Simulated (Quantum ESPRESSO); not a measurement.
One base run on LiH (Fm-3m, 2 atoms in the cell) and variants with one or more settings moved

```
LiH
1.0
    0.00000     1.97929     1.97929
    1.97929     0.00000     1.97929
    1.97929     1.97929     0.00000
Li H
1 1
Direct
  0.00561   0.00348   0.00000
  0.50561   0.50348   0.50000
```

Base run A: HSE06, PseudoDojo standard norm-conserving (PBE) pseudopotentials in Quantum ESPRESSO 7.5, self-consistent single point.

Its settings: ecutwfc = 75 Ry; occupations = fixed; input_dft = hse; nqx1 = 5; nqx2 = 5; nqx3 = 5; potentials = {Li: Li.upf, H: H.upf}; K_POINTS = automatic 5 5 5 0 0 0; nbnd = 6; conv_thr = 1e-08 Ry; mixing_beta = 0.4.

The starting cell comes from a database of computed structures (which also holds hypothetical and non-ambient phases and stackings), without a prior relaxation at this level. Its lattice was rescaled by a random factor within 2.5 % of one.

ΔF is the free energy per atom less that of run A. A dash stands where there is no value to compare (another energy zero or no entropy term, no result, no spin, no clean gap, or a mesh too coarse for one). Absolute energies have different zeros for different potentials, functionals, Hubbard and dispersion terms and are not compared across them.

Run A gave: gap on the mesh (eV) 5.066; k-points 63. The odd 5 × 5 × 5 mesh misses the point X, where LiH has its smallest gap, so gaps on this mesh are larger than the true gap of each functional.

Runs:
- B: input_dft: hse → default; nqx1: 5 → default; nqx2: 5 → default; nqx3: 5 → default; pseudopotentials: {Li: Li.upf, H: H.upf} → {Li: li_pbe_v1.4.uspp.F.UPF, H: H_ONCV_PBE-1.0.oncvpsp.upf}; tstress: default → true; ecutrho: default → 600 Ry [PBE]; the atoms are also shifted rigidly to 0 0 0 and 0.5 0.5 0.5, which lets the code use the full symmetry and so fewer k-points
- C: input_dft: hse → pbe0 [PBE0]
- D: ecutwfc: 75 Ry → 52 Ry
- E: ecutwfc: 75 Ry → 86 Ry
- F: conv_thr: 1e-08 Ry → 7.3e-07 Ry
- G: mixing_beta: 0.4 → 0.5; mixing_mode: default → plain
- H: input_dft: hse → pbe0; nqx1: 5 → 1; nqx2: 5 → 1; nqx3: 5 → 1; K_POINTS: automatic 5 5 5 0 0 0 → automatic 4 4 4 0 0 0 [PBE0]; this mesh holds X, but a single q-point for the exchange is far from converged, so the gap is not a sound PBE0 value
- I: conv_thr: 1e-08 Ry → 1e-13 Ry

**Question.** What does run D change against A?

**Answer.** The free energy rises by 52.8 meV/atom and the gap on the mesh hardly changes (5.066 to 5.063 eV).

**Question.** What does run C change against A?

**Answer.** The gap on the mesh goes from 5.066 to 5.800 eV.

**Question.** What does run B change against A?

**Answer.** The gap on the mesh goes from 5.066 to 4.018 eV.

| run | ΔF (meV/atom) | gap on the mesh (eV) | k-points |
|---|---|---|---|
| A | 0.00 | 5.066 | 63 |
| B | – | 4.018 | 10 |
| C | – | 5.800 | 63 |
| D | 52.8 | 5.063 | 63 |
| E | -0.02 | 5.066 | 63 |
| F | 0.00 | 5.063 | 63 |
| G | 0.00 | 5.066 | 63 |
| H | – | 6.437 | 36 |
| I | 0.00 | 5.066 | 63 |
